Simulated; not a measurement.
Consider the energy of the reaction as written. Reaction: cell B + 4 Li (bcc) → cell A + 4 H2 (gas). The sign is products less reactants.

Cell A: a slab of C (diamond, Fd-3m) cut along (100), 44 atoms, square cell of 5.05 Å (25.5 Å²), symmetry Pmma, 11.9 Å thick under 16 Å of vacuum, in-plane vectors held at the crystal's; planes from bottom to top: Li2 | C4 × 10 | Li2; added, foreign or displaced atoms, above the top plane and below the bottom plane: four times Li, each centred over a C–C dimer of the surface; spin state with PBE: run without spin, k-point mesh 5×5×1.
```
LiC10
1.0
    5.05098     0.00000     0.00000
    0.00000     5.05098     0.00000
    0.00000     0.00000    27.74731
C Li
40 4
Direct
  0.00000   0.10502   0.36056
  0.50000   0.10502   0.36056
  0.00000   0.39498   0.36056
  0.50000   0.39498   0.36056
  0.25000   0.01749   0.38619
  0.75000   0.01749   0.38619
  0.25000   0.48251   0.38619
  0.75000   0.48251   0.38619
  0.25000   0.25000   0.42409
  0.75000   0.25000   0.42409
  0.25000   0.75000   0.41492
  0.75000   0.75000   0.41492
  0.00000   0.25000   0.45453
  0.50000   0.25000   0.45453
  0.00000   0.75000   0.44870
  0.50000   0.75000   0.44870
  0.00000   0.99179   0.48394
  0.50000   0.99179   0.48394
  0.00000   0.50821   0.48394
  0.50000   0.50821   0.48394
  0.25000   0.99179   0.51606
  0.75000   0.99179   0.51606
  0.25000   0.50821   0.51606
  0.75000   0.50821   0.51606
  0.25000   0.25000   0.54547
  0.75000   0.25000   0.54547
  0.25000   0.75000   0.55130
  0.75000   0.75000   0.55130
  0.00000   0.25000   0.57591
  0.50000   0.25000   0.57591
  0.00000   0.75000   0.58508
  0.50000   0.75000   0.58508
  0.00000   0.01749   0.61381
  0.50000   0.01749   0.61381
  0.00000   0.48251   0.61381
  0.50000   0.48251   0.61381
  0.25000   0.10502   0.63944
  0.75000   0.10502   0.63944
  0.25000   0.39498   0.63944
  0.75000   0.39498   0.63944
  0.25000   0.25000   0.71407
  0.75000   0.25000   0.71407
  0.00000   0.25000   0.28593
  0.50000   0.25000   0.28593
```

Cell B: a slab of C (diamond, Fd-3m) cut along (100), 48 atoms, square cell of 5.05 Å (25.5 Å²), symmetry Pmma, 9.9 Å thick under 16 Å of vacuum, in-plane vectors held at the crystal's; planes from bottom to top: H4 | C4 × 10 | H4; added, foreign or displaced atoms, above the top plane and below the bottom plane: eight times H bound to 1 C at 1.10 Å; spin state with PBE: run without spin, k-point mesh 5×5×1.
```
C5H
1.0
    5.05098     0.00000     0.00000
    0.00000     5.05098     0.00000
    0.00000     0.00000    25.94183
C H
40 8
Direct
  0.00000   0.08974   0.34799
  0.50000   0.08974   0.34799
  0.00000   0.41026   0.34799
  0.50000   0.41026   0.34799
  0.25000   0.01810   0.37923
  0.75000   0.01810   0.37923
  0.25000   0.48190   0.37923
  0.75000   0.48190   0.37923
  0.25000   0.25000   0.41776
  0.75000   0.25000   0.41776
  0.25000   0.75000   0.41019
  0.75000   0.75000   0.41019
  0.00000   0.25000   0.45077
  0.50000   0.25000   0.45077
  0.00000   0.75000   0.44592
  0.50000   0.75000   0.44592
  0.00000   0.99383   0.48280
  0.50000   0.99383   0.48280
  0.00000   0.50617   0.48280
  0.50000   0.50617   0.48280
  0.25000   0.99383   0.51720
  0.75000   0.99383   0.51720
  0.25000   0.50617   0.51720
  0.75000   0.50617   0.51720
  0.25000   0.25000   0.54923
  0.75000   0.25000   0.54923
  0.25000   0.75000   0.55408
  0.75000   0.75000   0.55408
  0.00000   0.25000   0.58224
  0.50000   0.25000   0.58224
  0.00000   0.75000   0.58981
  0.50000   0.75000   0.58981
  0.00000   0.01810   0.62077
  0.50000   0.01810   0.62077
  0.00000   0.48190   0.62077
  0.50000   0.48190   0.62077
  0.25000   0.08974   0.65201
  0.75000   0.08974   0.65201
  0.25000   0.41026   0.65201
  0.75000   0.41026   0.65201
  0.25000   0.00478   0.69106
  0.25000   0.49522   0.69106
  0.75000   0.00478   0.69106
  0.75000   0.49522   0.69106
  0.00000   0.00478   0.30894
  0.00000   0.49522   0.30894
  0.50000   0.00478   0.30894
  0.50000   0.49522   0.30894
```

Reference: Li (bcc, Im-3m), 1 atom in the cell, k-point mesh 24×24×24 on the run's own vectors. Conventional cell: a = b = c = 3.439 Å, α = β = γ = 90.00°.

Reference: an isolated H2 molecule (singlet) in a box of 11 × 11 × 13 Å.

Computed with an electronic-structure code (plane waves, PAW), the program's default PAW set, cutoff 420 eV, 500 eV for r2SCAN. The structures are at rest with PBE, within the held lattices; other levels are single points on them. HSE06 runs on coarser k-point meshes, mended by the PBE difference between the two meshes. Some cells are metallic or hold partly filled levels, where a hybrid on a coarse mesh is less sure. Neutral cells; Fermi-Dirac smearing of at most 0.10 eV in the solids, energies taken to zero width. The lattices are those relaxed with PBE, so at other levels the solids can be strained, which adds to the spread. Larger cells are relaxed from a start prepared with the learned potential CHGNet, on a coarser mesh till forces fall under 0.03 eV/Å, which some starts already meet. A dispersion term (D3(BJ), or D4 for r2SCAN) was computed beside these levels and is taken off wherever the name lacks it. Nuclei at rest; no vibrational terms. No structure search was made; lower ones may exist. Values are for these cell sizes. Cell A has symmetry Pmma and got no random move, so less symmetric positions, which may lie lower, weren't tried. Cell B has symmetry Pmma and got no random move, so less symmetric positions, which may lie lower, weren't tried.

Problem. What value does r2SCAN give?

Solution. 17.25 eV, for cell B + 4 Li (bcc) → cell A + 4 H2 (gas).

Problem. How does the value move with the functional?

Solution. 
| Level | value (eV) | less r2SCAN |
|---|---|---|
| PBE | 16.59 | -0.66 |
| HSE06 | 18.51 | 1.26 |

The levels span 1.92 eV, from PBE (16.59) to HSE06 (18.51).

The program is a quantum-chemistry and plane-wave code.
